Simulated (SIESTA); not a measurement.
Input and output of a relaxation of the atoms for InCuS2 (P1, 8 atoms in the cell) (SIESTA).

Computed with GGA PBE, numerical atomic orbitals DZP, PseudoDojo PBE standard norm-conserving potentials (rewritten from UPF to PSML) in SIESTA.

The change in words: atoms moved at random; SCF.DM.Tolerance: 1.0E-04 → default; SCF.DM.Converge: default → false; SCF.H.Converge: default → false; SCF.FreeE.Converge: default → true; SCF.FreeE.Tolerance: default → 1.0E-03 eV; MD.TypeOfRun: default → CG; and 2 further keys. Reference geometry:
```xyz
8
Lattice="-2.7787 2.7787 5.6004 2.7787 -2.7787 5.6004 2.7787 2.7787 -5.6004" Properties=species:S:1:pos:R:3 pbc="T T T"
In     0.0000     0.0000     5.6004
In     2.7787     0.0000     2.8002
Cu     0.0000     2.7787     2.8002
Cu     0.0000     0.0000     0.0000
S      1.5494     1.3893     7.0004
S      4.1680     1.2293    -1.4001
S      1.2293     1.3893     1.4001
S     -1.3893     1.5494     4.2003
```

Reference input (self-consistent single point, DFT, GGA PBE, numerical atomic orbitals DZP, PseudoDojo PBE standard norm-conserving potentials (rewritten from UPF to PSML)): XC.functional = GGA; XC.authors = PBE; potentials = PseudoDojo PBE standard; PAO.BasisSize = DZP; PAO.EnergyShift = 0.01 Ry; MeshCutoff = 300 Ry; kgrid.MonkhorstPack = 6 6 6 shifted by 0.5 0.5 0.5; OccupationFunction = MP; OccupationMPOrder = 1; ElectronicTemperature = 0.1 eV; MaxSCFIterations = 150; SCF.Mixer.Method = Pulay. This run's input differs from it in these lines:

```diff
@@ -19,10 +19,10 @@
 %block AtomicCoordinatesAndAtomicSpecies
-     0.000000000    0.000000000    5.600358000  1
-     2.778693000    0.000000000    2.800179000  1
-     0.000000000    2.778693000    2.800179000  2
-     0.000000000    0.000000000    0.000000000  2
-     1.549399217    1.389346500    7.000447500  3
-     4.168039500    1.229293783   -1.400089500  3
-     1.229293783    1.389346500    1.400089500  3
-    -1.389346500    1.549399217    4.200268500  3
+     0.022715815   -0.018959022    5.592276683  1
+     2.788838008    0.030485041    2.778365606  1
+    -0.027056134    2.779673879    2.808977162  2
+    -0.005251730   -0.007619176    0.007941308  2
+     1.555784653    1.407508037    7.019959147  3
+     4.174869527    1.222958363   -1.395317995  3
+     1.246591147    1.373277318    1.364577630  3
+    -1.420420624    1.548762896    4.224646858  3
 %endblock AtomicCoordinatesAndAtomicSpecies
@@ -47,4 +47,10 @@
 SCF.Mixer.History            8
-SCF.DM.Tolerance             1.0E-04
+SCF.DM.Converge              false
+SCF.H.Converge               false
+SCF.FreeE.Converge           true
+SCF.FreeE.Tolerance          1.0E-03 eV
 Diag.ParallelOverK           true
+MD.TypeOfRun                 CG
+MD.Steps                     40
+MD.MaxForceTol               0.03 eV/Ang
 WriteForces                  true
```

The program printed (abridged):

```
        iscf     Eharris(eV)        E_KS(eV)     FreeEng(eV)     dDmax    Ef(eV) dHmax(eV)
   scf:    1   -13055.596391   -14448.782824   -14448.782787  1.383593  1.255358133.062745
   scf:    2   -14615.471025   -15047.936634   -15047.936580  2.124469 -3.180418 57.561706
   scf:    3   -15140.255047   -15097.672736   -15097.672736  0.336910 -3.501873 36.841390
   scf:    4   -15146.625505   -15126.122485   -15126.122431  0.526950 -2.976978 14.079310
   scf:    5   -15133.625223   -15131.665362   -15131.664513  0.271205 -3.533839  0.847885
   scf:    6   -15131.672638   -15131.702850   -15131.702796  0.049249 -3.011932  1.014535
   scf:    7   -15131.641162   -15131.703810   -15131.703756  0.029244 -3.032914  0.892715
SCF Convergence by FreeE criterion
|FreeE_i-FreeE_(i-1)| (eV) <     0.00100000
max |DM_out - DM_in|         :     0.0292440344
max |H_out - H_in|      (eV) :     0.8927153200
SCF cycle converged after 7 iterations

Using DM_out to compute the final energy and forces

siesta: E_KS(eV) =           -15131.7038

siesta: E_KS - E_eggbox =    -15131.7038

siesta: Atomic forces (eV/Ang):
     1   -0.020552    0.269470    0.007163
     2   -0.138129   -0.212102    0.213220
     3    0.112155   -0.105735   -0.006932
     4   -0.067180    0.034901   -0.007713
     5   -0.074276   -0.188295   -0.170170
     6    0.117679    0.070001   -0.217552
     7   -0.209690    0.206968    0.234928
     8    0.283674   -0.072669   -0.054079
   Tot    0.003680    0.002540   -0.001134
   Max    0.283674
   Res    0.155308    sqrt( Sum f_i^2 / 3N )
   [... lines left out ...]
outcell: Cell volume (Ang**3)        :    172.9645
        iscf     Eharris(eV)        E_KS(eV)     FreeEng(eV)     dDmax    Ef(eV) dHmax(eV)
siesta: FreeEng =    -15131.758917
   [... lines left out ...]
siesta:    -0.001642   -0.000082    0.000801
siesta:    -0.000084   -0.001676    0.000749
siesta:     0.000800    0.000749   -0.006156

siesta: Cell volume =        172.964476 Ang**3

siesta: Pressure (static):
siesta:                Solid            Molecule  Units
siesta:           0.00003439          0.00003700  Ry/Bohr**3
siesta:           0.00315783          0.00339758  eV/Ang**3
siesta:           5.05939854          5.44352628  kBar
```

The run converged. 

Summary of the result:
```
Item                                                      Result
------------------------------------------------  --------------
Free energy E − TS                                -15131.7589 eV
Top of the valence band (on the code's own zero)        -3.54 eV
Gap on the k-point mesh                                  0.57 eV
Pressure                                                0.51 GPa
Largest force (vector length)                         0.031 eV/Å
Relaxation steps                                               8
```

The starting cell comes from a database of computed structures (which also holds hypothetical and non-ambient phases and stackings), without a prior relaxation at this level. Its lattice was rescaled by a random factor within 2.5 % of one. For this run, on top of that: atoms moved at random. Values carry the incompleteness of an atom-centred basis. The shifted mesh does not hold Γ, so a gap read on it misses any band edge there.

Cost on one core of a shared machine: roughly 4 min.
